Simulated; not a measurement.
A geometry from early in the relaxation of the (21-32) surface of hcp Y in its 1x1 cell, outermost plane spacing 0.74 Å in the ideal cut.

```xyz
20
Lattice="6.7523 0.0000 0.0000 2.7897 8.8288 0.0000 0.0000 0.0000 27.0000" Properties=species:S:1:pos:R:3 pbc="T T T"
Y      5.9638     5.7074     8.1683
Y      2.5876     6.4651     8.9037
Y      2.1834     0.2223     9.2714
Y      5.5596     0.9800    10.0068
Y      1.1927     3.5660    10.3745
Y      4.5689     4.3237    11.1099
Y      6.9544     6.9097    11.4776
Y      3.5783     7.6674    12.2130
Y      3.1741     1.4246    12.5807
Y      6.5503     2.1823    13.3162
Y      2.1834     4.7683    13.6838
Y      5.5596     5.5260    14.4193
Y      7.9451     8.1120    14.7870
Y      1.7792     0.0409    15.5224
Y      4.1647     2.6269    15.8901
Y      7.5409     3.3846    16.6255
Y      3.1741     5.9707    16.9932
Y      6.5503     6.7283    17.7286
Y      6.1461     0.4856    18.0963
Y      2.7699     1.2432    18.8317
```

Set-up: 20 atoms, 10.7 Å thick at the start; mesh 6x5x1; 0.1 eV smearing; dipole correction on; one frame; symmetry of the start imposed; no spin, no spin-orbit, no U.

Q: Which of the free atoms feel forces over three tenths of the largest in PBE, and what are they?

A: 

```
atom  Fx (eV/Å)     Fy     Fz
----  ---------  -----  -----
Y1        -0.04  -0.08   0.52
Y20        0.04   0.08  -0.52
Y2         0.08   0.21   0.36
Y7        -0.02  -0.06  -0.42
Y14        0.02   0.06   0.42
Y19       -0.08  -0.21  -0.36
Y3        -0.08  -0.30   0.14
Y18        0.08   0.30  -0.14
Y8        -0.02   0.01  -0.32
Y13        0.02  -0.01   0.32
Y5         0.07   0.17   0.07
Y16       -0.07  -0.17  -0.07
```
